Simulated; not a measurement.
The structure below was relaxed with the program, PBEsol-D3(BJ), PAW, cutoff 420 eV, no SOC.

```xyz
8
Lattice="3.7157 0.0000 0.0000 -1.8578 3.2178 0.0000 0.0000 0.0000 15.2853" Properties=species:S:1:pos:R:3 pbc="T T T"
Se     1.8578     1.0726     1.4435
Ga     0.0000     0.0000     2.6151
Ga     0.0000     0.0000     5.0275
Se     1.8578     1.0726     6.1991
Se     0.0000     2.1452     9.0861
Ga     0.0000     0.0000    10.2577
Ga     0.0000     0.0000    12.6701
Se     0.0000     2.1452    13.8418
```

Find the space group and the Wyckoff positions.

Space group P6₃/mmc (No. 194); a = 3.716 Å, b = 3.716 Å, c = 15.285 Å, α = 90.00°, β = 90.00°, γ = 120.00°

```json
[
 {"atom": "Se", "site": "4f", "symmetry": "3m.", "x": "0.6667", "y": "0.3333", "z": "0.0944"},
 {"atom": "Ga", "site": "4e", "symmetry": "3m.", "x": "0.0000", "y": "0.0000", "z": "0.1711"}
]
```

Describe the coordination.

The crystal has 8 atoms in its conventional cell. Cell: a = 3.7157 Å, b = 3.7157 Å, c = 15.2853 Å, α = 90.00°, β = 90.00°, γ = 120.00°. Se is surrounded by 3 Ga at 2.444 Å (trigonal pyramidal). Ga has 3 Se at 2.444 Å and 1 Ga at 2.412 Å (distorted tetrahedral); the Ga–Ga bond lies along the stacking axis, inside the layer. (Neighbours: within 1.18 of the shortest distance.)

No phonon test of stability was made. The cell was made from GaSe in the beta-GaS type structure (space group P6_3/mmc, No. 194; layered, stacked along the Cartesian z axis) by this change: the layers are restacked (two layers a cell, second turned by 180° and shifted by a/√3 the other way, start P6_3/mmc; a/√3 is a third of the long diagonal of a hexagonal layer's cell, and shifts in brackets are in units of the in-plane vectors) and relaxed.
